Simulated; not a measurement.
**Ca: response to strain**

The parent structure is Ca in the fcc (Cu type) structure (space group Fm-3m, No. 225; a = 5.527 Å; relaxed with 0.1 eV smearing).

Strains are applied to the cell and any free atomic positions relax.

Computed with an electronic-structure code, PBE, PAW, cutoff 420 eV, spin-orbit coupling left out.

| isotropic strain (%) | pressure (GPa) |
|---|---|
| -3 | 1.9 |
| -1 | 0.6 |
| -0.5 | 0.3 |
| 0 | 0.0 |
| 0.5 | -0.2 |
| 1 | ? |
| 1.5 | -0.7 |
| 2 | -0.9 |
| 3 | -1.3 |

Task: Fit P = P₀ − Bδ + Cδ² with δ = (1 + ε)³ − 1 to the rows shown and predict the withheld row.

Result: Least squares on the printed values gives P₀ = 0.0 GPa, B = 17.9 GPa, C = 39.4 GPa (largest residual 0.0 GPa); this predicts -0.5 GPa, and the run gives -0.5 GPa, in agreement.

Stability against distortions was not tested.
